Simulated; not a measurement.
A set of cells, compared by their band gap.

Cell A: MgH2 (rutile, P4₂/mnm), 6 atoms in the cell, k-point mesh 12×8×8 on the run's own vectors.
```yaml
crystal:
  lattice:
    - [0.00000, 0.00000, 3.01329]
    - [4.51652, 0.00000, 0.00000]
    - [0.00000, 4.51652, 0.00000]
  atoms:
    - { symbol: Mg, position: [0.00000, 0.00000, 0.00000] }
    - { symbol: Mg, position: [0.50000, 0.50000, 0.50000] }
    - { symbol: H, position: [0.00000, 0.30465, 0.30465] }
    - { symbol: H, position: [0.50000, 0.19535, 0.80465] }
    - { symbol: H, position: [0.00000, 0.69535, 0.69535] }
    - { symbol: H, position: [0.50000, 0.80465, 0.19535] }
```

Cell B: a sheet of composition MgH2, 3 atoms, hexagonal cell of 3.02 Å (7.9 Å²), symmetry P-3m1 within 0.02 Å, 1.9 Å thick under 16 Å of vacuum, in-plane vectors relaxed; planes from bottom to top: H | Mg | H; a model cell; spin state with PBE: run without spin, k-point mesh 18×18×1.
```xyz
3
Lattice="3.0168 0.0000 0.0000 -1.5084 2.6127 0.0000 0.0000 0.0000 18.3099" Properties=species:S:1:pos:R:3 pbc="T T T"
Mg     0.0000     0.0000     9.1550
H      0.0000     1.7418    10.0873
H      1.5084     0.8709     8.2226
```

Computed with an electronic-structure code (plane waves, PAW), its PAW set soft_1, cutoff 420 eV, 500 eV for r2SCAN. The structures are at rest with PBE; other levels are single points on them. Neutral cells; Fermi-Dirac smearing of at most 0.05 eV in the solids, energies taken to zero width. The lattices are those relaxed with PBE, so at other levels the solids can be strained, which adds to the spread. The structures are the rest points that the relaxations reached, not proven lowest. A dispersion term ran beside these levels; it doesn't touch the electrons. Gaps are highest filled to lowest empty Kohn-Sham level on the run's k-point mesh, states of defects and surfaces included; edges off the mesh make the true gap smaller, and under 0.08 eV counts as none; a gap is called direct where the least direct separation is within 0.02 eV of it.

**Question.** Predict the band gap (eV) of each cell with r2SCAN.

**Answer.** 
```tsv
cell	r2SCAN
A	4.39 (indirect)
B	5.50
```

With r2SCAN the value of B exceeds that of A by 1.11 eV.

**Question.** And at the other levels?

**Answer.** 
| cell | PBE |
|---|---|
| A | 3.76 (indirect) |
| B | 4.87 |

With PBE the value of B exceeds that of A by 1.11 eV.

The program is a first-principles code.
